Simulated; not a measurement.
Start of a relaxation of a one-dimensional Lu body, 1 atoms a period:

```
CELL_PARAMETERS angstrom
     11.00000     0.00000     0.00000
      0.00000    11.00000     0.00000
      0.00000     0.00000     3.15900
ATOMIC_POSITIONS crystal
  Lu 0.50000 0.50000 0.00000
```

All values below come from PBE (plane waves to 420 eV, PAW). Mesh 1×1×96. No spin polarisation. It repeats along c; a and b span vacuum. A hypothetical model. Fermi–Dirac width 0.02 eV. Atoms and the period are free.

Question: What does it relax into, and how much energy is released?

Answer: The free energy falls by 0.003 eV a period.

```
CELL_PARAMETERS angstrom
     11.00000     0.00000     0.00000
      0.00000    11.00000     0.00000
      0.00000     0.00000     3.09133
ATOMIC_POSITIONS crystal
  Lu 0.50000 0.50000 0.00000
```
